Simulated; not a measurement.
A computed series for V3Ga: element substitutions

The parent structure is V₃Ga in the A15 (Cr3Si type) structure (space group Pm-3n, No. 223; a = 4.723 Å; a cell from a computed database, its experimental status unchecked).

Each row replaces one element on all its sites; cell and atoms are relaxed.

Level of theory: PBEsol, no spin-orbit coupling.

```
change      density  shortest interatomic distance
-------  ----------  -----------------------------
base     7.02 g/cm³                       236.1 pm
V → Sc   4.19 g/cm³                       272.7 pm
Ga → Ge           …                              …
V → Nb   8.62 g/cm³                       256.0 pm
```

Task: Some entries are withheld; estimate them.

Result: 
- Ga → Ge, density: 7.19 g/cm³
- Ga → Ge, shortest interatomic distance: 235.2 pm

No phonon test of stability was made. As relaxed here, Sc3Ga is a hypothetical phase, not in the database extracts checked. Starting moments died away, wholly or in part, for the base and Ga → Ge; another magnetic solution may exist. The final runs are not spin-polarised. Sc3Ga and Nb3Ga have a high density of states at the Fermi level and may be magnetic at this level.
